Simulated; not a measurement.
**SiO2: response to strain and stress**

Consider SiO2 (space group P4_2/nmc, No. 137; a = 2.821 Å, c = 8.603 Å). Axes: x, y, z lie along a, b, c of the conventional cell.

Atoms relax in every strained cell; under biaxial strain the out-of-plane vector relaxes, under stress the whole cell.

Method: PBEsol (PAW; 420 eV plane waves; no SOC).

Notes on the quantities. energy relative to the base: free energy F.

```json
[
 {"change": "base", "largest internal atomic displacement": "–", "gap character": "indirect, M–Γ (48 % along) → Γ", "band gap": "5.03 eV", "energy relative to the base": "0 meV/atom", "volume per atom": "11.41 Å³"},
 {"change": "biaxial strain +2.88 %, plane normal [001]", "largest internal atomic displacement": "–", "gap character": "indirect, M–Γ (40 % along) → Γ", "band gap": "4.49 eV", "energy relative to the base": "–", "volume per atom": "11.18 Å³"},
 {"change": "isotropic strain +3.03 %", "largest internal atomic displacement": "?", "gap character": "indirect, M–Γ (40 % along) → Γ", "band gap": "?", "energy relative to the base": "?", "volume per atom": "12.48 Å³"},
 {"change": "isotropic strain +5.84 %", "largest internal atomic displacement": "0.138 Å", "gap character": "indirect, M–Γ (40 % along) → Γ", "band gap": "3.93 eV", "energy relative to the base": "+81 meV/atom", "volume per atom": "13.53 Å³"},
 {"change": "uniaxial strain ε_zz = +1.57 %", "largest internal atomic displacement": "0.013 Å", "gap character": "indirect, M–Γ (48 % along) → Γ", "band gap": "5.04 eV", "energy relative to the base": "+0.1 meV/atom", "volume per atom": "11.59 Å³"}
]
```

**Question.** What belongs in the blanks?

**Answer.** 
- isotropic strain +3.03 %, largest internal atomic displacement: 0.070 Å
- isotropic strain +3.03 %, band gap: 4.47 eV
- isotropic strain +3.03 %, energy relative to the base: +23 meV/atom

Relaxations can't break the symmetry they start with, and stability was not tested. The cell may lie outside the range where this phase exists. The base is a generated model structure; SiO2 need not exist in this form. It is a stack of separate sheets along c, with each Si bonded to four O and each O to two Si. PBEsol has no dispersion correction, so the sheet spacing and the response to strain along c are uncertain.
